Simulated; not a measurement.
## Response to strain in C

Take C in the diamond structure (space group Fd-3m, No. 227; a = 3.554 Å) as the base. Axes: x, y, z lie along the cube axes.

Strains are applied to the cell and any free atomic positions relax; under biaxial strain the out-of-plane vector relaxes too.

Method: PBEsol (PAW; 420 eV plane waves; spin-orbit coupling left out).

Candidates:
(a) biaxial strain +2.50 %, plane normal [111], relaxed out of plane
(b) biaxial strain −0.42 %, plane normal [111], relaxed out of plane
(c) biaxial strain −0.83 %, plane normal [111], relaxed out of plane
(d) biaxial strain +2.08 %, plane normal [111], relaxed out of plane

Notes on the quantities. energy relative to the base: free energy F.

Task: Order them by energy relative to the base, lowest first.

Result: (b) biaxial strain −0.42 %, plane normal [111], relaxed out of plane (+0.8 meV/atom), (c) biaxial strain −0.83 %, plane normal [111], relaxed out of plane (+3.1 meV/atom), (d) biaxial strain +2.08 %, plane normal [111], relaxed out of plane (+18 meV/atom), (a) biaxial strain +2.50 %, plane normal [111], relaxed out of plane (+26 meV/atom)

No phonon test of stability was made.
